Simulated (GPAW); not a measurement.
Worked example: self-consistent single point of Bi (R-3m, 2 atoms in the cell) in GPAW.

Method: PBE, real-space grid, GPAW PAW datasets PBE (gpaw-data 1.0.1) in GPAW 25.7.0.

The change in words: lattice scaled by 0.985; h: 0.18 Å → 0.232 Å. Reference geometry:
```
CELL_PARAMETERS angstrom
      4.12541    -2.25293     0.00000
      4.12541     2.25293     0.00000
      2.89506     0.00000     3.70315
ATOMIC_POSITIONS crystal
  Bi 0.23400 0.23400 0.23400
  Bi 0.76600 0.76600 0.76600
```

Reference input (self-consistent single point, DFT PBE, real-space grid, GPAW PAW datasets PBE (gpaw-data 1.0.1)): mode = fd; h = 0.18 Å; xc = PBE; kpts = 5 5 5; mesh shift (steps) = 0 0 0; occupations.name = methfessel-paxton; occupations.width = 0.1 eV; occupations.order = 1; nbands = -8; convergence.density = 1e-05 e/electron; convergence.energy = 1e-05 eV/electron; symmetry.symmorphic = false. This run's input differs from it in these lines:

```diff
@@ -4,7 +4,7 @@
 atoms = Atoms(['Bi', 'Bi'],
-              cell=[[4.125411, -2.252932, 0.000000],
-                    [4.125411, 2.252932, 0.000000],
-                    [2.895060, 0.000000, 3.703154]],
-              positions=[[2.608136, 0.000000, 0.866538],
-                         [8.537746, -0.000000, 2.836616]],
+              cell=[[4.063530, -2.219138, 0.000000],
+                    [4.063530, 2.219138, 0.000000],
+                    [2.851634, 0.000000, 3.647607]],
+              positions=[[2.569014, -0.000000, 0.853540],
+                         [8.409680, 0.000000, 2.794067]],
               pbc=True)
@@ -12,3 +12,3 @@
 calc = GPAW(mode='fd',
-            h=0.18,
+            h=0.232,
             xc='PBE',
```

Log, with long lists cut:

```
     iter     time        total  log10-change:
                         energy   eigst   dens
iter:   1 --:--:--    -9.397836
iter:   2 --:--:--    -9.451832   -1.11  -1.76
iter:   3 --:--:--    -9.459485   -1.98  -1.76
iter:   4 --:--:--    -9.476474   -2.14  -1.79
iter:   5 --:--:--    -9.476950   -3.05  -2.53
   [... 3 lines left out ...]
iter:   9 --:--:--    -9.476172   -4.14  -2.64
iter:  10 --:--:--    -9.477613   -3.67  -2.86
iter:  11 --:--:--    -9.476769   -5.07  -2.68
iter:  12 --:--:--    -9.476580   -3.96  -2.73
iter:  13 --:--:--    -9.476654c  -4.64  -3.31
iter:  14 --:--:--    -9.476669c  -5.45  -3.51
iter:  15 --:--:--    -9.476638c  -4.98  -3.52
iter:  16 --:--:--    -9.476620c  -5.51  -3.56
iter:  17 --:--:--    -9.476623c  -6.59  -3.78
iter:  18 --:--:--    -9.476625c  -6.28  -3.81
iter:  19 --:--:--    -9.476624c  -6.63  -4.03
iter:  20 --:--:--    -9.476623c  -6.81  -4.09
iter:  21 --:--:--    -9.476621c  -6.36  -4.13
iter:  22 --:--:--    -9.476621c  -6.77  -4.50
iter:  23 --:--:--    -9.476621c  -7.78c -5.10c
Converged after 23 iterations.

Dipole moment: (2.751289, 0.000000, 0.914100) |e|*Ang

Energy contributions relative to reference atoms: (reference = -1169696.765905)

Kinetic:        +43.229174
Potential:      -39.599284
External:        +0.000000
XC:             -10.290867
Entropy (-ST):   +0.000324
Local:           -2.815859
SIC:             +0.000000
--------------------------
Free energy:     -9.476513
Extrapolated:    -9.476621

Showing only first 2 kpts
 Kpt  Band  Eigenvalues  Occupancy
  0    13      5.54190    2.00000
  0    14      5.54191    2.00000
  0    15      9.44834   -0.00000
  0    16      9.97416    0.00000

  1    13      6.02219    2.00000
  1    14      6.07325    2.00000
  1    15      7.44383   -0.00000
  1    16      7.74184   -0.00000

Fermi level: 7.00954

Gap: 0.331 eV
Transition (v -> c):
  (s=0, k=13, n=14, [0.40, 0.20, 0.20]) -> (s=0, k=9, n=15, [0.40, 0.00, 0.00])
Direct/indirect transitions are different
Direct gap: 0.633 eV
Transition at: (s=0, k=13, n=14, [0.40, 0.20, 0.20])
Energy (eV): -9.476621

Forces in eV/Ang:
  0 Bi    0.37895   -0.00000    0.12590
  1 Bi   -0.37895   -0.00000   -0.12590
```

The run converged in 23 iterations. Against the reference run the free energy drops by 26.2 meV/atom and the largest force goes from 0.165 to 0.399 eV/Å. Both differences mix the compression with the error of the coarser grid, so the drop doesn't show that compression stabilises the crystal. To see the effect of volume alone, compare runs on equally fine, converged grids.

The starting cell has typed, rounded lattice constants, without a prior relaxation at this level. Its lattice was rescaled by a random factor within 2.5 % of one. For this run, on top of that: lattice scaled by 0.985. Spin-orbit coupling is off. The log's line on a gap gives a spacing of levels on this mesh, which the program prints for metals too.
